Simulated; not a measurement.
**(MgSe)10/(LiBr)2 rock salt (001) superlattice on BaO**

A (001) superlattice of 10 layers of MgSe and 2 of LiBr (both in the rock salt type), in-plane lattice that of BaO; the cell holds Mg10Se10Li2Br2.

These are PBE (plane waves to 420 eV, PAW) values and carry that method's errors. Scalar-relativistic, without spin–orbit coupling; PBE gaps are too small against experiment. Its k-point mesh 6×6×1, Fermi–Dirac width 0.01 eV.

The period is 32.91 Å and the in-plane lattice vector is 3.941 Å. The strain of bulk MgSe held on this lattice, in plane and along the normal is +1.20 %, then -0.70 % and the strain of bulk LiBr held on this lattice, in plane and along the normal is +1.16 %, then -0.93 %. The PBE gap of the superlattice over the mesh and listed points off it is 1.79 eV.

```yaml
crystal:
  lattice:
    - [3.94120, 0.00000, 0.00000]
    - [0.00000, 3.94120, 0.00000]
    - [0.00000, 0.00000, 32.90622]
  atoms:
    - { symbol: Mg, position: [0.00000, 0.00000, 0.00259] }
    - { symbol: Se, position: [0.50000, 0.50000, 0.00075] }
    - { symbol: Mg, position: [0.50000, 0.50000, 0.08354] }
    - { symbol: Se, position: [0.00000, 0.00000, 0.08451] }
    - { symbol: Mg, position: [0.00000, 0.00000, 0.16752] }
    - { symbol: Se, position: [0.50000, 0.50000, 0.16712] }
    - { symbol: Mg, position: [0.50000, 0.50000, 0.25024] }
    - { symbol: Se, position: [0.00000, 0.00000, 0.25043] }
    - { symbol: Mg, position: [0.00000, 0.00000, 0.33352] }
    - { symbol: Se, position: [0.50000, 0.50000, 0.33341] }
    - { symbol: Mg, position: [0.50000, 0.50000, 0.41648] }
    - { symbol: Se, position: [0.00000, 0.00000, 0.41659] }
    - { symbol: Mg, position: [0.00000, 0.00000, 0.49976] }
    - { symbol: Se, position: [0.50000, 0.50000, 0.49957] }
    - { symbol: Mg, position: [0.50000, 0.50000, 0.58248] }
    - { symbol: Se, position: [0.00000, 0.00000, 0.58288] }
    - { symbol: Mg, position: [0.00000, 0.00000, 0.66646] }
    - { symbol: Se, position: [0.50000, 0.50000, 0.66549] }
    - { symbol: Mg, position: [0.50000, 0.50000, 0.74741] }
    - { symbol: Se, position: [0.00000, 0.00000, 0.74925] }
    - { symbol: Li, position: [0.00000, 0.00000, 0.82885] }
    - { symbol: Br, position: [0.50000, 0.50000, 0.83327] }
    - { symbol: Li, position: [0.50000, 0.50000, 0.92115] }
    - { symbol: Br, position: [0.00000, 0.00000, 0.91673] }
```
